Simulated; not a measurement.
## Volume per atom of NiTe (P6₃/mmc, No. 194; start mp-203) at several levels of theory

No measured value is used here.

```tsv
level (code)	value (Å³/atom)
LDA	17.22
PBE	18.60
PBEsol	17.69
PBE-D3(BJ)	17.91
PBE-D4	[?]
```

Task: Complete the blanks.

Result: 
- PBE-D4, value (Å³/atom): 18.01

The crystal itself was run without spin with LDA, PBE, PBEsol, PBE-D3(BJ), PBE-D4. LDA, PBE, PBEsol, PBE-D3(BJ), PBE-D4: the relaxation could not lower the start's symmetry, so the cell can be a saddle point above a distorted one. The program's density-functional and Hartree–Fock values are scalar-relativistic unless marked +SOC, with PAW data made under PBE.

A start named mp-… is a Materials Project structure, which can be a computed phase never made.
